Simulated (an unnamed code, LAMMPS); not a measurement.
# Liquid Al, 864 atoms, one frame of classical dynamics at 1000 K, cell scaled from the potential's lattice parameter to the PBE one and held

Cell 25.21 × 25.21 × 25.21 Å, Al864, 864 atoms. Prepared with Mendelev's EAM (Al_mm.eam.fs) (LAMMPS): 30 ps at 1000 K at fixed volume, last frame. 

Method: PBE, support functions at accuracy medium on the grid of 420 eV (PAW; the unnamed code).

Basis: localised support functions (accuracy medium) on a full density matrix. k-points: zone centre alone; occupations: Fermi-Dirac, 0.10 eV; spin polarisation not allowed. Spin-orbit coupling is left out.

| Item | Result |
|---|---|
| energy of this one frame (with the electrons' smearing term) over the static perfect crystal, per atom | 0.311 eV/atom |
| coordination (neighbours within 3.016 Å) | 0.1 % 1-fold, 0.1 % 2-fold, 1.6 % 3-fold, 7.3 % 4-fold, 17.1 % 5-fold, 24.3 % 6-fold, 25.0 % 7-fold, 18.2 % 8-fold, 5.4 % 9-fold, 0.8 % 10-fold |
| Al-Al bonds, mean ± spread | 2.746 ± 0.168 Å |
| bond angles, mean ± spread | 99.0° ± 32.0° |
| pressure (static part) | 2.47 GPa |
| cost of the final run | around 50 core-minutes (rough), 13 SCF iterations, 18 GiB |
